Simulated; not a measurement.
Consider a (001) superlattice of 9 layers of CaS and 3 of LiBr (both in the rock salt type), in-plane lattice that of CaS; the cell holds Ca9S9Li3Br3.

Computed with PBE (plane waves to 420 eV, PAW). Scalar-relativistic, without spin–orbit coupling; PBE gaps are too small against experiment. Its k-point mesh 6×6×1, Fermi–Dirac width 0.01 eV.

Task: Predict its period and gap.

Result: 
- period: 33.88 Å
- in-plane lattice vector: 4.039 Å
- strain of bulk LiBr held on this lattice, in plane and along the normal: +3.66 %, then -2.75 %
- PBE gap of the superlattice over the mesh and listed points off it: 2.43 eV
